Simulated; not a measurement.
## What biaxial strain −0.35 %, plane normal [001], relaxed out of plane does to TiSe2

Start from TiSe$_{2}$ in the CdI2 type structure (space group P-3m1, No. 164; a = 3.542 Å, c = 6.071 Å; layered, stacked along the Cartesian z axis; relaxed with 0.1 eV smearing). Axes: x lies along a and z along c of the hexagonal cell.

It is then changed as follows: biaxial strain −0.35 %, plane normal [001], relaxed out of plane (Cartesian); in-plane vectors clamped, the third vector and the atoms free.

Computed with r2SCAN+rVV10/PAW, without spin-orbit coupling. k-mesh 19×19×10 (Γ-centred); smearing 0.1 eV (Fermi–Dirac).

- Volume per atom = 21.88 Å³ (base 21.98 Å³)
- Space group = P-3m1 (No. 164) (base P-3m1 (No. 164))
- Pressure (mean of the normal stresses, compression positive) = 0.3 GPa (base 0.0 GPa)
- Band gap = zero (base zero)
- Out-of-plane strain = +0.25 %
- Mean in-plane stress (compression positive) = +0.5 GPa

Final structure (turned so that z lies along the plane normal):

```
TiSe2
1.0
    3.52918     0.00000     0.00000
    1.76459     3.05636     0.00000
    0.00000     0.00000     6.08627
Ti Se
1 2
Direct
  0.00000   0.00000   0.00000
  0.33333   0.33333   0.25105
  0.66667   0.66667   0.74895
```

Stability against distortions was not tested. All final runs are without spin polarisation. The zero or small gap of TiSe2 can change with the level of theory.
